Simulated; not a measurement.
(GaAs)11/(ZnSe)3 zinc blende (110) superlattice on GaAs (the substrate's cell is 0.1 % off cubic on its mesh, so the two in-plane strains differ), space group Pmm2.

```
CELL_PARAMETERS angstrom
      4.06417     0.00000     0.00000
      0.00000     5.74176     0.00000
      0.00000     0.00000    28.45137
ATOMIC_POSITIONS crystal
  Ga 0.00000 0.00729 0.00248
  As 0.50000 0.25199 0.99952
  Ga 0.50000 0.49238 0.07166
  As 0.00000 0.74286 0.07155
  Ga 0.00000 0.99454 0.14295
  As 0.50000 0.24464 0.14331
  Ga 0.50000 0.49449 0.21464
  As 0.00000 0.74448 0.21443
  Ga 0.00000 0.99454 0.28590
  As 0.50000 0.24451 0.28600
  Ga 0.50000 0.49453 0.35737
  As 0.00000 0.74454 0.35737
  Ga 0.00000 0.99454 0.42884
  As 0.50000 0.24451 0.42874
  Ga 0.50000 0.49449 0.50010
  As 0.00000 0.74448 0.50030
  Ga 0.00000 0.99454 0.57179
  As 0.50000 0.24464 0.57143
  Ga 0.50000 0.49238 0.64307
  As 0.00000 0.74286 0.64319
  Ga 0.00000 0.00729 0.71225
  As 0.50000 0.25199 0.71522
  Zn 0.50000 0.50765 0.78408
  Se 0.00000 0.76458 0.78638
  Zn 0.00000 0.02261 0.85737
  Se 0.50000 0.27041 0.85737
  Zn 0.50000 0.50765 0.93066
  Se 0.00000 0.76458 0.92836
```

Method: PBE (plane waves to 420 eV, PAW). No spin–orbit coupling; PBE gaps are too small against experiment. Its k-point mesh 8×6×1, Fermi–Dirac width 0.01 eV.

### Question
List the levels next to the gap at Γ of this cell's own (folded) zone, from the top of the valence band (the table ends after a fixed count of bands, which can cut a degenerate set).

### Answer
```tsv
band	E − E_v (eV)
v4	-0.114
v3	-0.071
v2	-0.071
v1	0.000
c1	0.233
c2	1.401
c3	1.567
c4	1.643
```
